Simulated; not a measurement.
The (112) surface of germanium, 1 pair of surface atoms bonded, Cl on every dangling bond (bottom of the slab: built like the top, H on every dangling bond, free)

The numbers are results of PBE (plane waves to 420 eV, PAW), not measurements.

Model: 52-atom slab, 14.2 Å thick at the start with caps and adatoms, 4x3x1 mesh, Fermi-Dirac 0.025 eV, dipole correction, 8 atoms held, the rest relaxed; no symmetry held; no spin, no spin-orbit, no U. It is one candidate, not shown to be the stable structure of the face.

The gap of the slab on its k-mesh is 0.72 eV and the highest filled level below the top vacuum level is 6.19 eV. The energy released by relaxation is 0.85 eV and the cost is about 50 core-minutes (a rough figure).
